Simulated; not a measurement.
MgB2, response to strain

The parent structure is MgB$_{2}$ (space group P6/mmm, No. 191; relaxed with 0.1 eV smearing).

```xyz
3
Lattice="3.0640 0.0000 0.0000 -1.5320 2.6535 0.0000 0.0000 0.0000 3.4977" Properties=species:S:1:pos:R:3 pbc="T T T"
Mg     0.0000     0.0000     0.0000
B      1.5320     0.8845     1.7488
B      0.0000     1.7690     1.7488
```

Cartesian axes are those of the cell as printed.

Strains are applied to the cell and any free atomic positions relax; under biaxial strain the out-of-plane vector relaxes too.

Computed with PBEsol, no SOC.

Notes on the quantities. pressure: mean of the normal stresses, compression positive.

```json
[
 {"change": "base", "pressure": "0.0 GPa", "out-of-plane strain": "–", "shortest interatomic distance": "3.343 bohr"},
 {"change": "biaxial strain −3.00 %, plane normal [001], relaxed out of plane", "pressure": "11.1 GPa", "out-of-plane strain": "(withheld)", "shortest interatomic distance": "3.243 bohr"},
 {"change": "biaxial strain −2.00 %, plane normal [001], relaxed out of plane", "pressure": "7.1 GPa", "out-of-plane strain": "+0.50 %", "shortest interatomic distance": "3.276 bohr"},
 {"change": "biaxial strain −1.50 %, plane normal [001], relaxed out of plane", "pressure": "5.2 GPa", "out-of-plane strain": "+0.39 %", "shortest interatomic distance": "3.293 bohr"},
 {"change": "biaxial strain −1.00 %, plane normal [001], relaxed out of plane", "pressure": "3.4 GPa", "out-of-plane strain": "+0.26 %", "shortest interatomic distance": "3.310 bohr"},
 {"change": "biaxial strain +0.50 %, plane normal [001], relaxed out of plane", "pressure": "-1.6 GPa", "out-of-plane strain": "-0.14 %", "shortest interatomic distance": "3.360 bohr"},
 {"change": "biaxial strain +1.00 %, plane normal [001], relaxed out of plane", "pressure": "-3.1 GPa", "out-of-plane strain": "-0.29 %", "shortest interatomic distance": "3.376 bohr"},
 {"change": "biaxial strain +1.50 %, plane normal [001], relaxed out of plane", "pressure": "-4.5 GPa", "out-of-plane strain": "-0.44 %", "shortest interatomic distance": "3.393 bohr"},
 {"change": "biaxial strain +2.00 %, plane normal [001], relaxed out of plane", "pressure": "-5.9 GPa", "out-of-plane strain": "(withheld)", "shortest interatomic distance": "3.410 bohr"},
 {"change": "biaxial strain +3.00 %, plane normal [001], relaxed out of plane", "pressure": "-8.5 GPa", "out-of-plane strain": "-0.92 %", "shortest interatomic distance": "3.443 bohr"}
]
```

Some entries are withheld; estimate them.


- biaxial strain −3.00 %, plane normal [001], relaxed out of plane, out-of-plane strain: +0.71 %
- biaxial strain +2.00 %, plane normal [001], relaxed out of plane, out-of-plane strain: -0.60 %

Whether these cells are dynamically stable was not tested. The final runs are not spin-polarised.
